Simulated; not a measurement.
Effect of tensor shear ε_yz = −1.42 % on BAs

Take BAs in the zinc blende structure (space group F-43m, No. 216; a = 4.768 Å) as the base. Axes: x, y, z lie along the cube axes.

Perturbation: tensor shear ε_yz = −1.42 % (engineering shear γ = -0.0284), atoms relaxed at fixed cell.

All numbers come from Kohn–Sham DFT with the PBEsol functional, run with PAW and 420 eV plane waves, no SOC. Settings: 12×12×12 k-points, 0.05 eV Fermi–Dirac smearing.

| quantity | base | changed | shift |
|---|---|---|---|
| space group | F-43m (No. 216) | Imm2 (No. 44) | – |
| energy relative to the base (free energy F) | 0 meV/atom | +5.1 meV/atom | +5.1 meV/atom |
| pressure (mean of the normal stresses, compression positive) | 0.00 GPa | 0.08 GPa | +0.08 GPa |
| band gap | 1.08 eV | 0.88 eV | -0.205 eV |
| gap character | – | indirect, Γ → k = (0, 0.417, 0.417) in the run's primitive reciprocal basis | – |
| smallest direct gap | 3.25 eV | 2.91 eV | -0.34 eV |
| valence-band top at Γ (three highest levels, from the VBM) | 0.00, 0.00, 0.00 eV | 0.00, -0.13, -0.24 eV | – |
| stress (xx, yy, zz, yz, xz, xy; compression positive) | – | (-0.02, 0.13, 0.13, 4.26, 0.00, 0.00) GPa | – |

The cells carry an imposed strain or load. No phonon test of stability was made. Labels are those of the standard path for the cell's own space group.
